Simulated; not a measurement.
HfS2: 4 layers

Start from HfS2 in the CdI2 type structure (space group P-3m1, No. 164; a = 3.6303 Å, c = 5.8790 Å; layered, stacked along the Cartesian z axis).

It is then changed as follows: a free-standing slab of 4 layers (12 atoms, 3 a layer) is cut normal to the stacking axis, with 15 Å of vacuum and the in-plane cell relaxed.

Level of theory: plane-wave PAW DFT at the r2SCAN+rVV10 level (unnamed code 500 eV), no spin-orbit coupling. Settings: 10×10×1 k-points, 0.05 eV Fermi–Dirac smearing, for the changed cell.

```tsv
quantity	base	changed	shift
layer's space group (with vacuum)	–	P-3m1 (No. 164)	–
shortest interatomic distance	4.803 bohr	4.804 bohr	+0.0004 bohr
band gap (an upper bound: an edge found on the path is not a true extremum; the base alone)	1.33 eV	1.50 eV	+0.17 eV
excess energy per area of both faces (slab less bulk energy over the cell's area: twice a surface energy)	–	0.31 J/m²	–
thickness between the outermost nuclei	–	20.53 Å	–
```

Cost of the whole job for the changed cell (relaxation, final SCF and bands): about 7 core-minutes (a rough figure).

Slab and bulk use different k-meshes, which limits the precision of the excess energy. Spin-orbit coupling, missing from the scalar runs, can matter with Hf. Stability against distortions was not tested.
